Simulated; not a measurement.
## BaLiF3, pressure series

Consider BaLiF3 in the cubic perovskite structure (space group Pm-3m, No. 221; a = 3.958 Å; a cell from a computed database, its experimental status unchecked).

Cell and atoms are relaxed at each pressure.

All numbers come from PBEsol, PAW, 420 eV (no spin-orbit coupling).

| pressure (GPa) | volume per atom (Å³/atom) |
|---|---|
| -2 | 12.746 |
| 0 | 12.405 |
| 0.3 | 12.359 |
| 0.7 | 12.297 |
| 1.5 | ? |
| 3 | 11.976 |
| 5 | 11.731 |
| 7.5 | 11.460 |
| 10 | 11.219 |

Task: Fit the third-order Birch–Murnaghan form P(V) = (3B₀/2)[(V₀/V)^(7/3) − (V₀/V)^(5/3)]·[1 + (3/4)(B₀′ − 4)((V₀/V)^(2/3) − 1)] (squares taken in P) to the rows shown and predict the withheld row.

Result: Least squares on the printed values gives V₀ = 12.405 Å³/atom, B₀ = 78.5 GPa, B₀′ = 4.7; this predicts 12.180 Å³/atom, and the run gives 12.180 Å³/atom, in agreement.

Load acts through the strain it causes; cell and atoms are relaxed under it. No phonon test of stability was made. No other phases were tried under pressure. Many cubic perovskites are stable only at high temperature; tilts and polar distortions were not tested.
